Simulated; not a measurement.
Base system: Au in the fcc (Cu type) structure (space group Fm-3m, No. 225; a = 4.1579 Å; relaxed with 0.1 eV smearing). Axes: x, y, z lie along the cube axes.

The values are results of PBE (plane waves to 420 eV, PAW, scalar-relativistic without spin-orbit coupling), not measurements.

It is then changed as follows: uniaxial strain ε_zz = +1.00 %, all other strain components held at zero; the atoms relax in the strained cell.

Q: Estimate the effect on the energy relative to the base and stress.

A: The energy rises by 0.8 meV/atom; the stress (xx, yy, zz, yz, xz, xy; compression positive) is (-1.3, -1.3, -1.5, 0.0, 0.0, 0.0) GPa.

Stability against distortions was not tested.

The program is a code for electronic structure.
